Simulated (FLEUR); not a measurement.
FLEUR run on MnAs (P6_3/mmc, 4 atoms in the cell): self-consistent single point.

Computed with PBE, all-electron FLAPW (FLEUR), scalar-relativistic valence.

The change in words: lattice scaled by 0.98. Reference geometry:
```xyz
4
Lattice="3.7074 0.0000 0.0000 -1.8537 3.2107 0.0000 0.0000 0.0000 5.6551" Properties=species:S:1:pos:R:3 pbc="T T T"
Mn     0.0000     0.0000     0.0000
Mn     0.0000     0.0000     2.8275
As     1.8537     1.0702     4.2413
As     0.0000     2.1405     1.4138
```
Moments meant for the start (each program seeds them in its own way; μB, in the order of the atoms Mn Mn As As): 4.0 4.0 0.0 0.0.

Reference input (self-consistent single point, DFT, PBE, all-electron FLAPW (FLEUR), scalar-relativistic valence): Kmax = 3.5 1/bohr; GmaxXC = 14 1/bohr; xcFunctional = pbe; jspins = 2; l_soc = F; mode = hist; fermiSmearingEnergy = 0.00367493 Htr; mesh (inpgen div1-3) = 7 7 4; inpgen gamma flag = true; Gmax = 14 1/bohr; numbands = 0; maxIterBroyd = 15. This run's input differs from it in these lines:

```diff
@@ -3,5 +3,5 @@
 &input film=f /
-7.0059366264 -0.0000000016 0.0000000000
--3.5029683118 6.0673190966 0.0000000000
-0.0000000000 0.0000000000 10.6865259567
+6.8658172701 -0.0000000147 0.0000000000
+-3.4329086223 5.9459721810 0.0000000000
+0.0000000000 0.0000000000 10.4727960423
 1.0
@@ -45,5 +45,5 @@
          <bravaisMatrix>
-            <row-1>    7.0059366263999996    -0.0000000016000000     0.0000000000000000</row-1>
-            <row-2>   -3.5029683118000001     6.0673190966000003     0.0000000000000000</row-2>
-            <row-3>    0.0000000000000000     0.0000000000000000    10.6865259567000006</row-3>
+            <row-1>    6.8658172701000000    -0.0000000147000000     0.0000000000000000</row-1>
+            <row-2>   -3.4329086222999998     5.9459721810000001     0.0000000000000000</row-2>
+            <row-3>    0.0000000000000000     0.0000000000000000    10.4727960423000006</row-3>
          </bravaisMatrix>
```

Log, with long lists cut:

```
 Iteration:     1   Distance:      12.31413596 me/bohr^3
 Iteration:     2   Distance:      11.81219830 me/bohr^3
 Iteration:     3   Distance:       7.27170171 me/bohr^3
 Iteration:     4   Distance:       3.00902180 me/bohr^3
 Iteration:     5   Distance:       3.13531241 me/bohr^3
   [... 17 lines left out ...]
 Iteration:    23   Distance:       0.00010586 me/bohr^3
 Iteration:    24   Distance:       0.00003272 me/bohr^3
 Iteration:    25   Distance:       0.00001769 me/bohr^3
 Iteration:    26   Distance:       0.00000339 me/bohr^3
 Run finished successfully
 Stop message:
   Structural relaxation: Done

[file out, last iteration]
             iter=     27
[...]
          total density-effective poten   -1.0916701872E+04
          total charge density-energy d   -2.7251899943E+02
 Updated energy parameters for spin:           1
 Updated energy parameters for spin:           2
[...]
 fermi energy and band-weighting factors:

[...]
FERMIE:
          first approx. to ef    (T=0)  :   0.345594 htr   (energy of the highest occ. eigenvalue)
          number of occ. states  (T=0)  :       1436
          first approx. to seigv (T=0)  : -42.224300 htr
          sum of weights of occ. states :  60.005102
          sum of semicore charge        :   0.000000 e
FERHIS:  Fermi-Energy by histogram:
          bandgap                     :   0.000000 htr
   [... lines left out ...]
          charge neutrality (T=0)     :   0.005102    (zero if the highest occ. eigenvalue is "entirely" occupied)
     EF_NEWTON:  Adjust Fermi-Energy by Newton-Method.
 Direct bandgap for spin            1 :    9.4615731226296296E-003  Htr
 Direct bandgap for spin            2 :    1.2783528807215117E-002  Htr
 ---->    free energy=                     -6839.5256289476 htr
   [... lines left out ...]
 ***** TOTAL FORCES ON ATOMS *****
 TOTAL FORCE FOR ATOM TYPE=  1  X=  0.000   Y=  0.000   Z=  0.000
                       FX_TOT= 0.000000 FY_TOT= 0.000000 FZ_TOT= 0.000000
 TOTAL FORCE FOR ATOM TYPE=  2  X= -3.433   Y=  1.982   Z= -2.618
                       FX_TOT= 0.000000 FY_TOT= 0.000000 FZ_TOT= 0.000000
 Structural relaxation: Done
```

The run converged in 26 iterations. FLEUR gives forces in its relaxation mode, with a further iteration, so its stop message speaks of a relaxation. Against the reference run the free energy goes down by 3.4 meV/atom and the size of the net moment goes from 1.55 to 1.41 μB/atom.

The starting cell comes from a database of computed structures (which also holds hypothetical and non-ambient phases and stackings), without a prior relaxation at this level. Its lattice was rescaled by a random factor within 2.5 % of one. For this run, on top of that: lattice scaled by 0.98. The magnetic order is the one reached from the typed start; others were not searched systematically. Values depend on the basis (sphere radii, cutoffs, local orbitals), which need not be converged. The log's line on a gap gives a spacing of levels on this mesh, which the program prints for metals too.

Cost on one core of a shared machine: roughly 2 min.
